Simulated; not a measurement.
Consider Mg₂Sn (space group Fm-3m, No. 225; a = 6.664 Å; relaxed with 0.1 eV smearing).

Method: Kohn–Sham DFT with the LDA functional, run with PAW and 420 eV plane waves, scalar-relativistic without spin-orbit coupling.

Strains are applied to the cell and any free atomic positions relax.

One change was made to it. Results:

```json
[
 {"quantity": "band gap", "base": "zero", "after": "zero"},
 {"quantity": "pressure", "base": "0.0 GPa", "after": "-1.9 GPa"}
]
```

Question: Which change produced these results?
A) isotropic strain +1.50 %
B) isotropic strain −1.50 %
C) isotropic strain +0.50 %
D) isotropic strain +2.50 %
E) isotropic strain −2.00 %

Answer: A, isotropic strain +1.50 %. For comparison, the pressure in the other runs: isotropic strain −1.50 % gives 2.3 GPa; isotropic strain −2.00 % gives 3.2 GPa; isotropic strain +0.50 % gives -0.7 GPa; isotropic strain +2.50 % gives -2.9 GPa.

No phonon test of stability was made.
